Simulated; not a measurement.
monolayer 1T HfS2 under biaxial strain, atoms relaxed at each strain; no spin-orbit coupling. Depth of the valence edge below the vacuum level, read on the runs' k-meshes; the valley that forms the edge may change with strain.

These are PBE (plane waves to 420 eV, PAW) values and carry that method's errors.

```csv
run,strain (%),valence edge below vacuum (eV)
-4 %,-4,6.05
-2 %,-2,6.24
+0 %,0,?
+2 %,2,6.54
+4 %,4,6.65
+6 %,6,6.65
```

Q: Fit a straight line y = a·x + b by least squares to the 5 complete rows (x: strain (%); y: valence edge below vacuum (eV)).

A: the means are x̄ = 1.20 and ȳ = 6.4260; Σ(x − x̄)² = 68.800 and Σ(x − x̄)(y − ȳ) = 4.3440, so a = 0.063 and b = ȳ − a·x̄ = 6.350. The largest residual is 0.079. On average over this range the edge moves by -0.063 eV on the absolute scale for each 1 % of biaxial strain, but not evenly: the depth rises fastest under compression and is flat from +4 % to +6 %.

Q: What does the line predict for the withheld row, +0 %, and what did the calculation give?

A: the line gives 6.35; the calculation gave 6.41, a miss of 0.06. This is curvature, not noise: the computed depths lie below the line at both ends of the range and above it in between.
